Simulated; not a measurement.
Rutile NiF₂, treated with r²SCAN (hard PAW).

Numerical settings: plane-wave cutoff 1050 eV, 8×8×12 k mesh (along the axes of the cell as run), Fermi–Dirac smearing 0.05 eV, ferromagnetic start, spin-polarised with parallel moments.

Computed at the level's own relaxed cell.

### Question
What does this level give for the volume per atom, equilibrium lattice constant a, c axis length and band gap?

### Answer

volume per atom: 11.05 Å³/atom
equilibrium lattice constant a: 4.642 Å
c axis length: 3.078 Å
band gap: 2.58 eV (on the SCF k mesh)

Note: the magnetic order was assumed, not searched for or taken from measurement.

Computed values are for the static lattice.

The result took about 13 core-minutes (a rough figure).

The program is a quantum-chemistry and plane-wave code.
